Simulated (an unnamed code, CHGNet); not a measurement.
For LiNbO3 (R-3c, No. 167, 10 atoms in the cell; start mp-552588; high-temperature phase), the machine-learned potential CHGNet-r²SCAN (trained on r²SCAN data) gives:

- lattice parameter a: 5.193 Å
- lattice parameter c: 13.818 Å

Problem. What does r²SCAN+rVV10 in the unnamed code (plane waves, PAW) give for the same quantities?

Solution. 
- lattice constant a: 5.171 Å (drops by 0.4 %)
- lattice parameter c: 13.651 Å (falls by 1.2 %)

Changes are worked out from the printed values.

Unless a cell is named, each level is at its own relaxed cell (CHGNet-r²SCAN 10.76, r²SCAN+rVV10 10.54 Å³/atom).

Caveats: the relaxation could not lower the start's symmetry, so the cell can be a saddle point above a distorted one (CHGNet-r²SCAN, r²SCAN+rVV10). The unnamed code's density-functional and Hartree–Fock values are scalar-relativistic unless marked +SOC, with PAW data made under PBE.

A start named mp-… is a Materials Project structure, which need not be a measured phase.

The unnamed code is an electronic-structure program.
